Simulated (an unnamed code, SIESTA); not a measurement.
**One structure in several programs: Mg₆CuBi (Amm2, 8 atoms in the cell)**

Self-consistent single point.

```
Mg6CuBi
1.0
    4.98487     0.00000     0.00000
    0.00000     3.24580     5.45747
    0.00000    -3.24580     5.45747
Mg Cu Bi
6 1 1
Direct
  0.50000   0.83276   0.33606
  0.50000   0.33606   0.83276
  0.00000   0.68603   0.14429
  0.00000   0.14429   0.68603
  0.00000   0.67115   0.67115
  0.00000   0.15954   0.15954
  0.50000   0.83604   0.83604
  0.50000   0.33412   0.33412
```

Shared settings, as the unnamed code writes them: kpoints.mp_grid.grid = 4 3 3; magnetization.spin_orbit = true; scf.occupations.method = gaussian; scf.occupations.width = 0.136 eV. Potentials and cutoffs stand in the table.

| code | model | pressure (GPa) | largest force (eV/Å) | cutoff |
|---|---|---|---|---|
| unnamed code | PBEsol with spin-orbit coupling, PAW files made with PBE | -1.35 | 0.183 | default |
| SIESTA | GGA PBEsol with spin-orbit coupling, numerical atomic orbitals TZP, PseudoDojo PBEsol fully relativistic norm-conserving potentials (rewritten from UPF to PSML) | – | 0.276 | grid 350 Ry |

Size of the force on each atom (eV/Å): Sizes of forces hide their directions.

```
code      Mg1    Mg2    Mg3    Mg4    Mg5    Mg6    Cu7    Bi8
------  -----  -----  -----  -----  -----  -----  -----  -----
unnamed  0.037  0.037  0.160  0.160  0.053  0.183  0.011  0.030
SIESTA  0.053  0.053  0.276  0.276  0.015  0.247  0.023  0.003
```

A dash marks a value that a program does not give, or that is left out as unsure.

The spread over the programs that give each value: largest force within 0.093 eV/Å.

SIESTA uses small atom-centred bases, whose incompleteness enters pressures, forces and empty levels differently from a plane-wave cutoff.

The starting cell comes from a database of computed structures (which also holds hypothetical and non-ambient phases and stackings), without a prior relaxation at this level.

Keys are those of the unnamed code.
